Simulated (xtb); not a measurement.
xtb 6.7.1, GFN2-xTB: Ti(OH)(NMe2)2(Cp) (C[N](C)[Ti+]([OH])[N](C)C.c1cc[cH-]c1), 31 atoms. The geometry is a generated start, not checked to be a minimum at this level.

| Quantity | Result |
|---|---|
| method | GFN2-xTB |
| --acc | 1 (default) |
| --etemp (K) | 300 (default) |
| detailed input (--input) | none: ANC optimiser, Lindh (1995) Hessian, microcycle=20, maxdispl=1.0, hlow=0.01 (default) |
| basis functions | 76 |
| valence electrons | 74 |

Charge 0 and multiplicity 1 are set for this test and not shown to be the ground state.

The structure is relaxed from this start with --opt LEVEL for the levels crude, sloppy, loose, lax, normal, tight, vtight, extreme, once each. Up to the end of the extreme run atoms move by at most 0.30 Å along an axis.

Task: Choose the cheapest level whose final energy lies within 1 meV of that of extreme.

Result: tight: 40 cycles against 94, ending 0.54 meV above.

| level | cycles | energy above the extreme run (meV) | gradient norm (eV/Å) |
|---|---|---|---|
| crude | 1 | 6.5 | 0.12 |
| sloppy | 1 | 6.5 | 0.12 |
| loose | 1 | 6.5 | 0.12 |
| lax | 1 | 6.5 | 0.12 |
| normal | 15 | 1.9 | 0.014 |
| tight | 40 | 0.54 | 0.0038 |
| vtight | 44 | 0.47 | 0.0034 |
| extreme | 94 | — | 0.0026 |
